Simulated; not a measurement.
The reference is CdSe in the zinc blende structure (space group F-43m, No. 216; a = 6.196 Å). Axes: x, y, z lie along the cube axes.

Method: PBE (plane waves to 420 eV, PAW, without spin-orbit coupling).

Base values:

The shortest interatomic distance is 2.683 Å and the pressure is -0.01 GPa.

Now apply this change: uniaxial strain ε_zz = −0.50 %, all other strain components held at zero, atoms relaxed at fixed cell.

Estimate the effect on the shortest interatomic distance.

The shortest interatomic distance falls by 0.004 Å (2.683 Å → 2.679 Å).

Predict the new energy relative to the base.

The energy is nearly the same.

What happens to the pressure?

The pressure (mean of the normal stresses, compression positive) rises by 0.23 GPa to 0.22 GPa.

Stability against distortions was not tested.

The program is an electronic-structure code.
